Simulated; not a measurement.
Base system: PbTiO3 (space group P4mm, No. 99; a = 3.860 Å, c = 4.260 Å).

Now apply this change: a hydrostatic pressure of 45 GPa.

Levels (PAW): PBEsol (420 eV, spin-orbit coupling left out); PBEsol+SOC (420 eV, with spin-orbit coupling).

The geometry is relaxed with PBEsol.

| Quantity | Result |
|---|---|
| PBEsol lowest conduction level above the VBM at special points | Z 1.18 eV; Γ 1.20 eV; X 1.23 eV; R 3.50 eV |
| PBEsol pressure | 45.00 GPa |
| PBEsol hole mass | 0.17 mₑ along k, 0.69 mₑ across (at X) |

With PBEsol+SOC at the same geometry, the lowest conduction level above the VBM at special points goes from Z 1.18 eV; Γ 1.20 eV; X 1.23 eV; R 3.50 eV to Z 1.16 eV; Γ 1.17 eV; X 1.20 eV; R 3.43 eV; the pressure falls by 0.183 GPa (45.00 GPa → 44.81 GPa); the hole mass goes from 0.17 mₑ along k, 0.69 mₑ across (at X) to 0.16 mₑ along k, 0.68 mₑ across (at X).

Single points use the geometry relaxed with PBEsol. Differences between runs with and without spin-orbit coupling are approximate. With Pb present, leaving out spin-orbit coupling can change the band edges. The levels and masses belong to the bands next to the band gap. Load acts through the strain it causes; cell and atoms are relaxed under it. Masses are band curvatures over ±0.01 Å⁻¹ around the edge. Along k means along the line from Γ to the band edge. Whether these cells are dynamically stable was not tested. Competing high-pressure phases were not computed. The runs without spin-orbit coupling are not spin-polarised.
